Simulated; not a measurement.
The reference is PbF2 in the fluorite structure (space group Fm-3m, No. 225; a = 5.8987 Å). Axes: x, y, z lie along the cube axes.

All numbers come from an electronic-structure code, PBEsol, PAW, cutoff 420 eV, without spin-orbit coupling.

Now apply this change: the cell is compressed by 2.00 % along z with no lateral relaxation; the atoms relax in the strained cell.

Task: Predict the stress tensor and what it implies for the stiffness.

Result: Stress of the strained cell less that of the base (GPa, compression positive):
```
   1.25    0.00    0.00
   0.00    1.25    0.00
   0.00    0.00    2.32
```

Then −Δσ_ii/ε with ε = -0.0200 gives secant stiffness values (nonlinear terms included at this strain): C33 ≈ 116 GPa, C13 ≈ 62 GPa and C23 ≈ 62 GPa.

Whether these cells are dynamically stable was not tested.
